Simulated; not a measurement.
## A computed series for CaVO3: magnetic orders

The parent structure is CaVO₃ in the cubic perovskite structure (space group Pm-3m, No. 221; a cell from a computed database, its experimental status unchecked).

```xyz
5
Lattice="3.7537 0.0000 0.0000 0.0000 3.7537 0.0000 0.0000 0.0000 3.7537" Properties=species:S:1:pos:R:3 pbc="T T T"
Ca     0.0000     0.0000     0.0000
V      1.8769     1.8769     1.8769
O      1.8769     1.8769     0.0000
O      0.0000     1.8769     1.8769
O      1.8769     0.0000     1.8769
```

Each order is relaxed in cell and atoms; arrows give the starting signs on the magnetic atoms.

Method: PBEsol, without spin-orbit coupling.

Notes on the quantities. space group: of the atoms, moments ignored.

```json
[
 {"case": "base", "space group": "Pm-3m (No. 221)", "shortest interatomic distance": "3.547 bohr"},
 {"case": "non-magnetic", "space group": "Pm-3m (No. 221)", "shortest interatomic distance": "3.547 bohr"},
 {"case": "↑↓ start, q = (1/2, 1/2, 1/2), 10 atoms", "space group": "Pm-3m (No. 221)", "shortest interatomic distance": "3.547 bohr"},
 {"case": "↑↓ start, q = (0, 0, 1/2), 10 atoms", "space group": "Pm-3m (No. 221)", "shortest interatomic distance": "3.547 bohr"},
 {"case": "↑↓ start, q = (0, 1/2, 1/2), 10 atoms", "space group": "[?]", "shortest interatomic distance": "3.546 bohr"}
]
```

Complete the table.


- ↑↓ start, q = (0, 1/2, 1/2), 10 atoms, space group: P4/mmm (No. 123)

Whether these cells are dynamically stable was not tested. Starting moments died away, wholly or in part, for the base, ↑↓ start, q = (1/2, 1/2, 1/2), 10 atoms, ↑↓ start, q = (0, 0, 1/2), 10 atoms and ↑↓ start, q = (0, 1/2, 1/2), 10 atoms; another magnetic solution may exist. No Hubbard U is applied, and correlation can decide whether such a compound is a metal. All final runs are without spin polarisation. An odd electron count without spin: CaVO3. Many cubic perovskites are stable only at high temperature; tilts and polar distortions were not tested.
